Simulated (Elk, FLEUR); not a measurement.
**One structure in several programs: Pr₃Ga (Pm-3m, 4 atoms in the cell)**

Self-consistent single point.

```yaml
crystal:
  lattice:
    - [4.88166, 0.00000, 0.00000]
    - [0.00000, 4.88166, 0.00000]
    - [0.00000, 0.00000, 4.88166]
  atoms:
    - { symbol: Pr, position: [0.00000, 0.50000, 0.50000], spin: 2.0 }
    - { symbol: Pr, position: [0.50000, 0.00000, 0.50000], spin: 2.0 }
    - { symbol: Pr, position: [0.50000, 0.50000, 0.00000], spin: 2.0 }
    - { symbol: Ga, position: [0.00000, 0.00000, 0.00000] }
```
(The spins are starting values, not results.)

All programs got the same cell, k-point mesh and kind of occupations, and the same starting moments (in Elk's words: spinpol = true; swidth = 0.00367493 Ha); potentials, basis and cutoffs are each program's usual ones.

```csv
code,model,size of the net moment (μB/atom),cutoff
Elk,"PBEsol, all-electron FP-LAPW, Elk's shipped species files, APW+lo basis with extra local orbitals",2.03,rgkmax 7.5
FLEUR,"PBEsol, all-electron FLAPW (FLEUR), scalar-relativistic valence",2.01,Kmax 3.8 1/bohr
```

The spread over the programs that give each value: size of the net moment within 0.02 μB/atom.

The starting cell comes from a database of computed structures (which also holds hypothetical and non-ambient phases and stackings), without a prior relaxation at this level. On Elk's run: Spin-orbit coupling is off. The magnetic order is the one reached from the typed start; others were not searched systematically. With U or open f shells several self-consistent states can exist. The f electrons are in the valence without U or exact exchange, which can misplace them near the Fermi level. Spin-orbit terms, which matter for f shells, are left out. Values depend on the basis (sphere radii, cutoffs, local orbitals), which need not be converged.

Question: Why do the programs differ, and what cannot be compared?

Answer: Differences of this kind can come from the potentials, where these differ, and from what each basis and cutoff leave unconverged. The zero of total energies and Fermi levels follows the potentials and each program's conventions, so they are not compared here. Elk and FLEUR treat all electrons, but the usual bases taken here (sphere radii, linearisation, local orbitals, empty states) were not tested for convergence, so the values are no reference for the others. Site moments depend on each program's spheres or projections; the total moment of the cell does not.

Left out of this page: unnamed code (with a known weakness of the program); Quantum ESPRESSO (stopped by limits of time or memory).
